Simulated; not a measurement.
Seebeck coefficient (μV/K, mean over directions) of n-type B6P (R-3m) against carrier density, PBEsol, rigid bands. Computed gap 2.39 eV; densities at which minority carriers matter at this gap, or further valleys turn the trend, are left out. Conductivity mass 0.39 mₑ (harmonic mean over directions), N_c = 2.6e19 cm⁻³ at 300 K.

| electron density | 300 K | 500 K |
|---|---|---|
| 1e16 cm⁻³ | … | -958 |
| 1e17 cm⁻³ | -692 | -759 |
| 1e18 cm⁻³ | -494 | -561 |
| 3e18 cm⁻³ | -400 | … |
| 1e19 cm⁻³ | -298 | -364 |
| 3e19 cm⁻³ | … | -272 |
| 1e20 cm⁻³ | -124 | -178 |
| 3e20 cm⁻³ | -67 | -106 |
| 1e21 cm⁻³ | -33 | -56 |

Problem. What belongs in the gaps?

Solution. 
- 1e16 cm⁻³, 300 K: -890
- 3e18 cm⁻³, 500 K: -467
- 3e19 cm⁻³, 300 K: -209

Rigid bands with a gap fixed in temperature, one relaxation time for all states, no polarons or phonon drag, and whether or not such doping can be reached. Spin-orbit coupling is left out.

Computed structure with no diffraction record at hand here (it may be known, metastable or hypothetical): B6P (R-3m).
